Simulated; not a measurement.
# Fe2Si under a change: pressure 2.1 GPa

Take Fe2Si (space group P-3m1, No. 164; a = 3.9262 Å, c = 4.8341 Å; ferromagnetic; a cell from a computed database, its experimental status unchecked) as the base.

Now apply this change: cell and atoms relaxed at a pressure of 2.1 GPa.

Level of theory: plane-wave PAW DFT at the PBE level (unnamed code 420 eV), no spin-orbit coupling, earlier PAW set. Γ-centred 14×14×10 mesh, Fermi–Dirac width 0.05 eV.

The volume per atom drops by 0.094 Å³, from 10.76 Å³ to 10.66 Å³ and the density grows by 0.064 g/cm³ to 7.26 g/cm³. The lattice parameter a drops by 0.011 Å to 3.915 Å and the c/a ratio remains 1.231. The enthalpy H = E + PV relative to the base's energy is +0.14 eV/atom and the band gap stays zero. The magnetic state is still ferromagnetic.

Other magnetic orders, which the real material may have, were not ruled out. Load acts through the strain it causes; cell and atoms are relaxed under it. No phonon test of stability was made.
